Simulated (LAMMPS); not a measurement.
Pressure dependence of Si (diamond structure) at 1010 K, from the crystal.

All values are model results, not measurements: classical MD, pair style tersoff, file SiCGe.tersoff (SiCGe.tersoff-Si(D)-Ge); code LAMMPS.

| P (GPa) | state | volume | coordination number |
|---|---|---|---|
| 0 | crystal; no diffusion seen in 30 ps | 20.425 ± 0.003 Å³/atom | 4.00 (counted to 3.02 Å) |
| 2 | crystal; no diffusion seen in 30 ps | 19.9942 ± 0.0006 Å³/atom | 4.00 (counted to 3.02 Å) |
| 5 | crystal; no diffusion seen in 30 ps | 19.421 ± 0.002 Å³/atom | 4.00 (counted to 2.94 Å) |

Caution (rows 2; 5): a run this short can hold a crystal over, or a liquid under, the potential's own melting point, which these runs don't give.

Estimate the isothermal bulk modulus at zero pressure. A parabola P(ln V) through the three points gives −dP/d ln V = 90 GPa at zero pressure.

States go by the mean squared displacement: a species diffuses where it passes 1.5 Å², still rises and gives D over 1e-6 cm²/s; a crystal has left its structure where atoms lie 0.35 Å off their sites on average or a cubic box changes its shape by 3 %, or the axial ratios of another lie 8 % off the starting cell's, which the potential's own relaxation can also do.

Uncertainties are statistical and leave out the potential's own error.
